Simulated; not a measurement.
# By hand: reaction energy

Subject: the reaction energy. Reaction: 1/3 HC24 (P1) + 1/2 H2 (gas) → 4/3 HC6 (Cm). The sign is products less reactants.

HC6 (Cm), 14 atoms in the cell; this is a structure built by hand that this text hasn't matched to a measured one. Conventional cell: a = 12.847 Å, b = 2.467 Å, c = 7.554 Å, α = 90.00°, β = 92.18°, γ = 90.00°.

HC24 (P1), 25 atoms in the cell; this is a structure built by hand that this text hasn't matched to a measured one. Conventional cell: a = 4.9399 Å, b = 6.5353 Å, c = 6.8304 Å, α = 89.79°, β = 89.98°, γ = 79.09°.

The program with PAW potentials; structures come from PBE+D3(BJ) relaxations, nuclei static, no net charge. No starting moments were set and no magnetic states were searched for, though HC24 has an odd number of electrons and hydrogen bound to carbon layers can leave an unpaired spin; a magnetic state could lie lower and shift the reaction energy. The program runs with its PAW set soft_1. Other levels take these structures. The lattices are those relaxed with PBE+D3(BJ), so at other levels the solids can be strained, which adds to the spread. Larger cells are relaxed from a start prepared with the learned potential CHGNet, on a coarser mesh till forces fall under 0.03 eV/Å, which some starts already meet. A D4 dispersion term was computed beside r2SCAN and is taken off here; LDA was run without one. Space groups of crystals are read within 0.01 Å.

Total energies of the cells in eV, at zero smearing width. They compare only within one column; the weights balance every element.

| cell | atoms | weight | r2SCAN | LDA |
|---|---|---|---|---|
| HC6 (Cm) | 14 | +2 | -3051.44463 | -2946.71952 |
| HC24 (P1) | 25 | −1 | -6054.20617 | -5845.73811 |
| H2 (gas) | 2 | −3/2 | -31.88930 | -30.95336 |

r2SCAN: 2 × (-3051.44463) − (-6054.20617) − 3/2 × (-31.88930) = -0.849 eV; dividing by 3 gives -0.28 eV.

LDA: 2 × (-2946.71952) − (-5845.73811) − 3/2 × (-30.95336) = -1.271 eV; dividing by 3 gives -0.42 eV.

What follows from the r2SCAN value: Per mole of the reaction as written, -0.283 eV × 96.485 = -27.3 kJ.
